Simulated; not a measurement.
Start from a 16-atom supercell of CaO in the rock salt structure (space group Fm-3m, No. 225) at its relaxed geometry.

```
CaO
1.0
    0.00000     4.83070     4.83070
    4.83070     0.00000     4.83070
    4.83070     4.83070     0.00000
O Ca
8 8
Direct
  0.00000   0.00000   0.00000
  0.00000   0.00000   0.50000
  0.00000   0.50000   0.00000
  0.00000   0.50000   0.50000
  0.50000   0.00000   0.00000
  0.50000   0.00000   0.50000
  0.50000   0.50000   0.00000
  0.50000   0.50000   0.50000
  0.25000   0.25000   0.25000
  0.25000   0.25000   0.75000
  0.25000   0.75000   0.25000
  0.25000   0.75000   0.75000
  0.75000   0.25000   0.25000
  0.75000   0.25000   0.75000
  0.75000   0.75000   0.25000
  0.75000   0.75000   0.75000
```

Calculations: PBE, no spin-orbit coupling.

Base values:

The mean distance from the defect site to its nearest host atoms is 2.42 Å and the pressure is 0.0 GPa.

Modification: one O atom is replaced by F, atoms relaxed at fixed cell, starting from a slightly rattled geometry.

Question: Estimate the effect on the mean distance from the defect site to its nearest host atoms.

Answer: The mean distance from the defect site to its nearest host atoms increases by 0.06 Å (2.42 Å → 2.48 Å).

Question: What does the calculation give for the largest displacement of a host atom from its site in the perfect cell after the change?

Answer: The largest displacement of a host atom from its site in the perfect cell comes out as 0.07 Å.

Question: How does this affect the pressure?

Answer: The pressure goes from zero to 0.5 GPa.

The magnetic state is the one reached from the starting moments; the real material's order can differ, and small cells can't hold many antiferromagnetic ones. The cell is small, so the values are those of an ordered compound at a high defect concentration; dilute-limit values will differ. A case with no gap was solved on a k-mesh chosen for an insulator, which is coarse for it. Seeded moments were not kept for F on a O site. The defect cell is spin-polarised and ends with 0.2 μB, a fractional moment that hangs on the mesh and smearing.
